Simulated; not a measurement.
Effect of Li interstitial (started 1.81 Å from the nearest host atom), symmetric start on Li

The parent structure is a 12-atom supercell of Li in the bcc (W type) structure (space group Im-3m, No. 229; a = 3.435 Å) at its relaxed geometry.

The change: one Li atom is added in an open site, starting 1.81 Å from the nearest host atom, atoms relaxed at fixed cell.

Computed with plane-wave PAW DFT at the PBE level (unnamed code 420 eV), no spin-orbit coupling, earlier PAW set. k-mesh 6×6×5 (Γ-centred); smearing 0.05 eV (Fermi–Dirac).

| quantity | base | changed | shift |
|---|---|---|---|
| pressure | 0.0 GPa | 1.4 GPa | +1.4 GPa |
| largest displacement of a host atom from its site in the perfect cell | – | 1.13 Å | – |
| final site of the added atom | – | 10 Li at 2.46–3.40 Å | – |

Final structure:

```
CELL_PARAMETERS angstrom
     -3.43479     3.43479     3.43479
      3.43479    -3.43479     3.43479
      5.15218     5.15218    -1.71739
ATOMIC_POSITIONS crystal
  Li 0.99739 0.98837 0.98837
  Li 0.05398 0.53596 0.89662
  Li 0.48586 0.98438 0.02453
  Li 0.51634 0.49912 0.99409
  Li 0.33867 0.31312 0.32455
  Li 0.17893 0.16757 0.66297
  Li 0.35889 0.81722 0.31806
  Li 0.19600 0.68627 0.61058
  Li 0.78338 0.26178 0.45447
  Li 0.64213 0.11990 0.73604
  Li 0.85759 0.82863 0.32632
  Li 0.67417 0.65094 0.65395
  Li 0.91666 0.39674 0.17613
```

Cost of the whole job for the changed cell (relaxation, final SCF and bands): roughly 8 core-minutes.

In so small a cell the defect repeats every few ångströms: this is an ordered compound, not a dilute defect. The defect started on the symmetric site and kept its symmetry, so it may sit on a saddle. The defect cell is not spin-polarised.
